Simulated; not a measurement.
# Effect of uniaxial strain ε_zz = +1.50 % on PbSe

Start from PbSe in the rock salt structure (space group Fm-3m, No. 225; a = 6.218 Å). Axes: x, y, z lie along the cube axes.

Now apply this change: uniaxial strain ε_zz = +1.50 %, all other strain components held at zero, atoms relaxed at fixed cell.

Method: PBE (PAW; 420 eV plane waves; no spin-orbit coupling). k-mesh 9×9×9 (Γ-centred); smearing 0.05 eV (Fermi–Dirac).

- Volume per atom: 30.50 Å³ (base 30.05 Å³)
- Space group: I4/mmm (No. 139) (base Fm-3m (No. 225))
- Energy relative to the base (free energy F): +2.3 meV/atom
- Pressure (mean of the normal stresses, compression positive): -0.65 GPa (base -0.01 GPa)
- Band gap: 0.47 eV (base 0.43 eV)
- Gap character: direct at N
- Electron mass: 0.16 mₑ along k, 0.12 mₑ across (at L) (base 0.15 mₑ along k, 0.12 mₑ across (at L))
- Valley order (the lowest conduction-band minima on the path, energy above the VBM, named in the base's zone): L along [1-11] 0.47 eV; a point along [1-10], about 0.6 Å⁻¹ from Γ 1.25 eV; a point along [001], about 0.4 Å⁻¹ from Γ 1.94 eV (base L along ⟨111⟩ 0.43 eV; a point along ⟨110⟩, about 0.6 Å⁻¹ from Γ 1.22 eV)
- Stress (xx, yy, zz, yz, xz, xy; compression positive): (-0.19, -0.19, -1.57, 0.00, 0.00, 0.00) GPa

With Pb present, leaving out spin-orbit coupling can change the band edges. Masses are band curvatures over ±0.01 Å⁻¹ around the edge. Along k means along the line from Γ to the band edge. Whether these cells are dynamically stable was not tested. Labels are those of the standard path for the cell's own space group.
